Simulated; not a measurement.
Start from Ni in the fcc (Cu type) structure (space group Fm-3m, No. 225; a = 3.521 Å; ferromagnetic; relaxed with 0.1 eV smearing). Axes: x, y, z lie along the cube axes.

All numbers come from PBE, without spin-orbit coupling.

Before the change:

Pressure: 0.0 GPa

One thing is altered: biaxial strain −1.77 %, plane normal [111], relaxed out of plane (Cartesian); in-plane vectors clamped, the third vector and the atoms free.

Q: What happens to the pressure, ratio −ε⊥/ε∥ and energy relative to the base?

A: The pressure (mean of the normal stresses, compression positive) goes from zero to 5.5 GPa; the ratio −ε⊥/ε∥ amounts to 0.59; the energy rises by 9.5 meV/atom.

The magnetic state is the one reached from the starting moments; the real material's order can differ, and small cells can't hold many antiferromagnetic ones. No phonon test of stability was made.
